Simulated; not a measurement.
# Carrier doping in Si

Consider Si in the diamond structure (space group Fd-3m, No. 227; a = 5.444 Å).

Carriers are added at fixed cell with a uniform background; the Fermi–Dirac width is that of 300 K.

All numbers come from r2SCAN, without spin-orbit coupling, earlier PAW set.

Notes on the quantities. Fermi level from band edge: Fermi level relative to the doped band's edge (positive inside the band; to 0.05 eV).

```csv
case,gap between the host's bands,Fermi level from band edge
undoped,0.77 eV,–
electrons 1.0×10^21 cm⁻³,0.76 eV,+0.30 eV
electrons 2.0×10^21 cm⁻³,0.75 eV,+0.40 eV
electrons 3.0×10^21 cm⁻³,0.74 eV,+0.50 eV
holes 1.0×10^21 cm⁻³,0.79 eV,+0.30 eV
holes 2.0×10^21 cm⁻³,0.81 eV,+0.45 eV
holes 3.0×10^21 cm⁻³,…,…
```

Task: Complete the table.

Result: 
- holes 3.0×10^21 cm⁻³, gap between the host's bands: 0.83 eV
- holes 3.0×10^21 cm⁻³, Fermi level from band edge: +0.60 eV

Carriers are added with a uniform compensating background; total energy and stress of such cells depend on the potential's zero and are not compared; many-body gap narrowing is missing at this level. Whether these cells are dynamically stable was not tested.
